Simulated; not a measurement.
System: cubic perovskite PbTiO3 (cubic high-temperature phase). Method: PBE+SOC (PAW).

Run with plane-wave cutoff 520 eV, 8×8×8 k mesh, Fermi–Dirac smearing 0.01 eV, PAW data made under PBE.

The volume scan:

```csv
V (Å³/atom),E − E_lowest (meV/atom),P (GPa)
11.729,27.10,12.27
11.978,11.59,7.73
12.228,2.79,3.65
12.478,0.00,0.00
12.727,2.59,-3.27
12.977,10.01,-6.20
13.226,21.76,-8.83
```

Task: What bulk modulus B0 and pressure derivative B′ does a third-order Birch–Murnaghan fit give?

Result: V0 = 12.478 Å³/atom, B0 = 173 GPa, B′ = 4.5 (fit to the energies at full precision).

Measured, for comparison: equilibrium volume per atom 12.14 Å³/atom (0 K, cubic phase extrapolated to 0 K; as tabulated in Bilc et al. (2008), arXiv:0805.0753). Computed less measured: equilibrium volume per atom +2.8 %.

Note: the relaxation could not lower the start's symmetry, so the cell can be a saddle point above a distorted one.

The computed numbers hold no vibrational or temperature effects.
